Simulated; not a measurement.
A structure of Co-slab on TaS2-1T (a run towards one local minimum of the spacing) (layers strained to one cell; started ferromagnetic) off equilibrium:

```yaml
crystal:
  lattice:
    - [6.69066, 0.00000, 0.00000]
    - [-3.34533, 5.79428, 0.00000]
    - [0.00000, 0.00000, 29.70200]
  atoms:
    - { symbol: S, position: [0.33333, 0.16667, 0.30301] }
    - { symbol: S, position: [0.33333, 0.66667, 0.30301] }
    - { symbol: S, position: [0.83333, 0.16667, 0.30301] }
    - { symbol: S, position: [0.83333, 0.66667, 0.30301] }
    - { symbol: Ta, position: [0.00000, 0.00000, 0.35043] }
    - { symbol: Ta, position: [0.00000, 0.50000, 0.35043] }
    - { symbol: Ta, position: [0.50000, 0.00000, 0.35043] }
    - { symbol: Ta, position: [0.50000, 0.50000, 0.35043] }
    - { symbol: S, position: [0.16667, 0.33333, 0.39786] }
    - { symbol: S, position: [0.16667, 0.83333, 0.39786] }
    - { symbol: S, position: [0.66667, 0.33333, 0.39786] }
    - { symbol: S, position: [0.66667, 0.83333, 0.39786] }
    - { symbol: Co, position: [0.42857, 0.28571, 0.49550], spin: 1.7 }
    - { symbol: Co, position: [0.57143, 0.71429, 0.49550], spin: 1.7 }
    - { symbol: Co, position: [0.71429, 0.14286, 0.49550], spin: 1.7 }
    - { symbol: Co, position: [0.85714, 0.57143, 0.49550], spin: 1.7 }
    - { symbol: Co, position: [0.00000, 0.00000, 0.49550], spin: 1.7 }
    - { symbol: Co, position: [0.14286, 0.42857, 0.49550], spin: 1.7 }
    - { symbol: Co, position: [0.28571, 0.85714, 0.49550], spin: 1.7 }
    - { symbol: Co, position: [0.47619, 0.09524, 0.56266], spin: 1.7 }
    - { symbol: Co, position: [0.61905, 0.52381, 0.56266], spin: 1.7 }
    - { symbol: Co, position: [0.76190, 0.95238, 0.56266], spin: 1.7 }
    - { symbol: Co, position: [0.90476, 0.38095, 0.56266], spin: 1.7 }
    - { symbol: Co, position: [0.04762, 0.80952, 0.56266], spin: 1.7 }
    - { symbol: Co, position: [0.19048, 0.23810, 0.56266], spin: 1.7 }
    - { symbol: Co, position: [0.33333, 0.66667, 0.56266], spin: 1.7 }
    - { symbol: Co, position: [0.42857, 0.28571, 0.62983], spin: 1.7 }
    - { symbol: Co, position: [0.57143, 0.71429, 0.62983], spin: 1.7 }
    - { symbol: Co, position: [0.71429, 0.14286, 0.62983], spin: 1.7 }
    - { symbol: Co, position: [0.85714, 0.57143, 0.62983], spin: 1.7 }
    - { symbol: Co, position: [0.00000, 0.00000, 0.62983], spin: 1.7 }
    - { symbol: Co, position: [0.14286, 0.42857, 0.62983], spin: 1.7 }
    - { symbol: Co, position: [0.28571, 0.85714, 0.62983], spin: 1.7 }
    - { symbol: Co, position: [0.47619, 0.09524, 0.69700], spin: 1.7 }
    - { symbol: Co, position: [0.61905, 0.52381, 0.69700], spin: 1.7 }
    - { symbol: Co, position: [0.76190, 0.95238, 0.69700], spin: 1.7 }
    - { symbol: Co, position: [0.90476, 0.38095, 0.69700], spin: 1.7 }
    - { symbol: Co, position: [0.04762, 0.80952, 0.69700], spin: 1.7 }
    - { symbol: Co, position: [0.19048, 0.23810, 0.69700], spin: 1.7 }
    - { symbol: Co, position: [0.33333, 0.66667, 0.69700], spin: 1.7 }
```

All values below come from PBE+D3(BJ) (plane waves to 420 eV, PAW). Spin–orbit coupling is left out; the geometry lies near a switch of the D3 term's coordination numbers. Its k-point mesh 6×6×1, Fermi–Dirac width 0.05 eV. A dipole correction is on.

### Question
What forces act on the atoms (eV/Å, in the order given)?

### Answer
| atom | Fx | Fy | Fz |
|---|---|---|---|
| S1 | -0.003 | 0.011 | -2.283 |
| S2 | 0.000 | 0.000 | -2.291 |
| S3 | -0.008 | -0.009 | -2.283 |
| S4 | 0.012 | -0.003 | -2.283 |
| Ta5 | 0.000 | 0.000 | 0.074 |
| Ta6 | 0.029 | 0.008 | 0.001 |
| Ta7 | -0.008 | -0.029 | 0.001 |
| Ta8 | -0.021 | 0.021 | 0.001 |
| S9 | -0.059 | 0.084 | 2.813 |
| S10 | 0.102 | 0.009 | 2.813 |
| S11 | 0.000 | 0.000 | 2.736 |
| S12 | -0.044 | -0.093 | 2.813 |
| Co13 | 0.062 | 0.019 | 0.396 |
| Co14 | 0.050 | 0.181 | 0.048 |
| Co15 | -0.047 | 0.045 | 0.396 |
| Co16 | -0.015 | -0.063 | 0.396 |
| Co17 | 0.000 | 0.000 | 0.438 |
| Co18 | 0.132 | -0.134 | 0.048 |
| Co19 | -0.182 | -0.047 | 0.048 |
| Co20 | 0.002 | -0.012 | -0.629 |
| Co21 | -0.011 | 0.004 | -0.629 |
| Co22 | -0.009 | -0.001 | -0.636 |
| Co23 | 0.009 | 0.008 | -0.629 |
| Co24 | 0.005 | -0.007 | -0.636 |
| Co25 | 0.003 | 0.008 | -0.636 |
| Co26 | 0.000 | 0.000 | -0.618 |
| Co27 | 0.000 | 0.000 | 0.533 |
| Co28 | 0.002 | -0.001 | 0.545 |
| Co29 | 0.000 | 0.000 | 0.533 |
| Co30 | 0.000 | 0.000 | 0.533 |
| Co31 | 0.000 | 0.000 | 0.549 |
| Co32 | -0.002 | -0.001 | 0.545 |
| Co33 | 0.000 | 0.002 | 0.545 |
| Co34 | -0.001 | -0.001 | -0.464 |
| Co35 | 0.000 | 0.001 | -0.464 |
| Co36 | 0.002 | -0.001 | -0.465 |
| Co37 | 0.001 | 0.000 | -0.464 |
| Co38 | 0.000 | 0.002 | -0.465 |
| Co39 | -0.002 | -0.001 | -0.465 |
| Co40 | 0.000 | 0.000 | -0.468 |
